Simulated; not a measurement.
# Several settings converged on a (001) slab of ZrC (cut from a parent of space group no. 225; 8 atoms in the cell)

```
ZrC
1.0
    3.33337     0.00000     0.00000
   -3.33337     3.33337     0.00000
    0.00000     0.00000    21.07120
C Zr
4 4
Cartesian
  1.66669   1.66669   9.35711
  0.00000   0.00000   7.00000
  1.66669   1.66669  14.07120
  0.00000   0.00000  11.71409
  0.00000   0.00000   9.35711
  1.66669   1.66669   7.00000
  0.00000   0.00000  14.07120
  1.66669   1.66669  11.71409
```

Base method: PBE, PAW files (plane waves).

Base settings: basis.ecutwfc = 420 eV; kpoints.mp_grid.grid = 13 13 1; hamiltonian.xc = pbe; hamiltonian.pseudopotentials = {kind: paw} (the program's default PAW files); scf.occupations.method = fermi_dirac; scf.occupations.width = 0.1 eV.

The count of work is k-points × plane waves × bands × iterations; it is no time. Core times come from one kind of shared machine, to one figure; runs under 30 s give none.

**The vacuum**

The mesh stays at the base's, so the ladder's end is converged at best in this setting alone.

Only quantities that move along the ladder and can be compared are tabulated.

```tsv
vacuum between outermost atoms (Å)	free energy less the last step's (meV/atom)	largest difference of a force vector from the last step's (eV/Å)	count of work / last	core time / last (rough)
3.0	-150.14	1.612	0.18	–
4.0	-19.79	0.286	0.21	–
5.0	3.15	0.131	0.26	–
6.0	2.93	0.075	0.30	–
7.0	1.34	0.035	0.33	–
8.0	0.54	0.015	0.35	–
10.0	0.07	0.002	0.40	–
12.0	0.01	0.000	0.48	–
14.0	0.00	0.000	0.53	0.5
17.0	0.00	0.000	0.60	0.6
20.0	0.01	0.000	0.68	0.7
25.0	0.00	0.000	0.87	1.0
30.0	0.00	0.000	1.0	1
```

Smallest vacuum between outermost atoms (Å) that holds the free energy within 2 meV/atom of the last step, with all finer ones: 7.0, at 0.33 of the last step's count of work; the step before is off by 2.9 meV/atom.

Smallest vacuum between outermost atoms (Å) that holds the forces within 0.02 eV/Å of the last step, with all finer ones: 8.0, at 0.35 of the last step's count of work; the step before is off by 0.035 eV/Å.

Two neighbours can agree and both be off: 5.0 and 6.0 differ by 0.22 meV/atom in the free energy, yet both lie about 3 meV/atom from the last step.

**The depth of the slab**

On a (001) slab of ZrC (cut from a parent of space group no. 225; 4 atoms in the cell), and deeper slabs.

Surface energy = (E_slab − N e_bulk)/2A, with e_bulk from the bulk crystal on its finest mesh (413 k-points); errors per atom of slab and bulk, whose meshes differ, grow with N.

The mesh stays at the base's, so the ladder's end is converged at best in this setting alone.

Only quantities that move along the ladder and can be compared are tabulated.

| atoms | unrelaxed surface energy (J/m²) | count of work / last | core time / last (rough) |
|---|---|---|---|
| 4 | 1.750 | 0.042 | – |
| 8 | 1.701 | 0.18 | – |
| 12 | 1.687 | 0.32 | 0.3 |
| 16 | 1.686 | 0.51 | 0.5 |
| 20 | 1.687 | 0.73 | 0.7 |
| 24 | 1.687 | 1.0 | 1 |

Smallest size that holds the unrelaxed surface energy within 0.02 J/m² of the last step, with all finer ones: 8, at 0.18 of the last step's count of work; the step before is off by 0.063 J/m².

On the base run: the starting cell has typed, rounded lattice constants, without a prior relaxation at this level. The slab is cut from that crystal, and its faces are unrelaxed. Its lattice was rescaled by up to half a per cent. Spin polarisation is off, though cut faces can carry moments; the slab shows no gap. In the base run, forces exceed 1 eV/Å.

Keys are those of the program.
